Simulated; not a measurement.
Start of a relaxation of polar orthorhombic HfO2 with Mg and one O vacancy, 48 sites, prepared with a machine-learned potential:

```xyz
47
Lattice="10.5877 0.0000 0.0000 0.0000 10.1382 0.0000 0.0000 0.0000 5.1012" Properties=species:S:1:pos:R:3 pbc="T T T"
Mg     3.0430     3.9044     1.2803
Hf     2.8357     8.7244     1.3528
Hf     8.0864     3.7293     1.3885
Hf     8.1015     8.7645     1.3218
Hf     5.0498     3.7090     3.8943
Hf     5.1194     8.7552     3.8959
Hf    10.3398     3.8370     4.0260
Hf    10.4449     8.8139     3.8206
Hf     2.6193     1.2147     4.0588
Hf     2.4814     6.3278     3.9148
Hf     7.6949     1.2980     3.9491
Hf     7.7436     6.4177     3.9158
Hf     0.1194     1.2841     1.2372
Hf     0.2305     6.4165     1.3295
Hf     5.3954     1.3814     1.3553
Hf     5.4788     6.3881     1.3554
O      4.6286     4.8243     0.4792
O      4.5148     9.8403     0.5573
O      9.7976     4.7920     0.6354
O      9.8123     9.8565     0.4601
O      3.3855     4.7369     3.1283
O      3.3636     9.7095     3.1801
O      8.6140     4.7466     3.1888
O      8.7338     9.9291     3.0111
O      0.7953     0.4395     3.0813
O      0.7227     5.3290     3.0771
O      5.9845     0.3005     3.1411
O      6.0322     5.3672     3.1107
O      1.9314     0.2876     0.6506
O      1.8408     5.3576     0.4980
O      7.1600     0.2838     0.5655
O      7.2598     5.4180     0.6090
O      1.4491     7.7460     2.6193
O      6.7595     2.6596     2.6295
O      6.7676     7.8000     2.6307
O      1.1132     2.5606    -0.1400
O      1.1867     7.8370     0.0604
O      6.4573     2.7034     0.0902
O      6.4868     7.7638     0.0790
O      3.8771     2.3603     0.1020
O      3.8357     7.4240     0.0401
O      9.0534     2.3784     0.0494
O      9.1471     7.4797    -0.0084
O      3.9864     2.2769     2.6602
O      4.1207     7.4142     2.5834
O      9.6595     2.5273     2.5345
O      9.4114     7.4770     2.5594
```

These are PBE (plane waves to 420 eV, PAW) values and carry that method's errors. Scalar-relativistic, without spin–orbit coupling. Its k-point mesh 2×2×4, Fermi–Dirac width 0.01 eV.

Held fixed: nothing of the cell; free forces relaxed under 0.03 eV/Å.

**Question.** What does it relax into, and how much energy is released?

**Answer.** The energy falls by 1.883 eV, and the end has space group P1. The cell shears from orthorhombic to a nearly monoclinic shape, so the host leaves its starting phase, and the energy released includes this change as well as the relaxation around the defects.

```xyz
47
Lattice="10.6394 0.0021 -0.9099 0.0020 10.3971 -0.0438 -0.4384 -0.0221 5.1536" Properties=species:S:1:pos:R:3 pbc="T T T"
Mg     2.8897     3.8925     1.0120
Hf     2.7845     8.8109     1.1557
Hf     8.0895     3.6950     0.6554
Hf     8.0885     8.8413     0.6214
Hf     4.6582     4.0375     3.6856
Hf     4.7556     9.2892     3.7533
Hf    10.1173     4.1076     3.3477
Hf    10.0939     9.2877     3.2444
Hf     2.1328     0.9824     4.2841
Hf     2.1013     6.1942     3.9701
Hf     7.3697     1.0561     3.5242
Hf     7.4000     6.2277     3.5143
Hf    -0.0157     1.4521     1.3201
Hf     0.1431     6.6803     1.3008
Hf     5.4150     1.5494     0.8983
Hf     5.4368     6.6734     0.8509
O      4.1199     5.2493     0.0463
O      4.0707    10.3874     0.1811
O      9.3983     5.2205    -0.3370
O      9.3779    10.4188    -0.4129
O      2.8367     4.6878     2.8651
O      2.9520    10.0675     2.8643
O      8.2919     4.7523     2.4110
O      8.3208    10.0329     2.3113
O      0.4121     0.5133     3.1353
O      0.2259     5.6046     3.0595
O      5.6243     0.3375     2.6086
O      5.6014     5.5265     2.5773
O      1.4105    -0.0582     0.4812
O      1.3960     5.1891     0.2785
O      6.7403    -0.0691    -0.1226
O      6.7679     5.1523    -0.1213
O      1.9388     7.3593     2.2535
O      7.2335     2.2204     1.8151
O      7.2722     7.3791     1.7861
O      1.2699     2.5534     0.1435
O      1.2304     7.8700    -0.1740
O      6.5400     2.6246    -0.6110
O      6.5431     7.8041    -0.6377
O      3.9015     2.4882    -0.5101
O      3.8804     7.7706    -0.3814
O      9.1937     2.5554    -0.8173
O      9.2148     7.7648    -0.8944
O      4.4457     2.8730     2.0072
O      4.5840     8.1426     2.0547
O     10.0124     2.9642     1.6186
O      9.9557     8.2402     1.5112
```
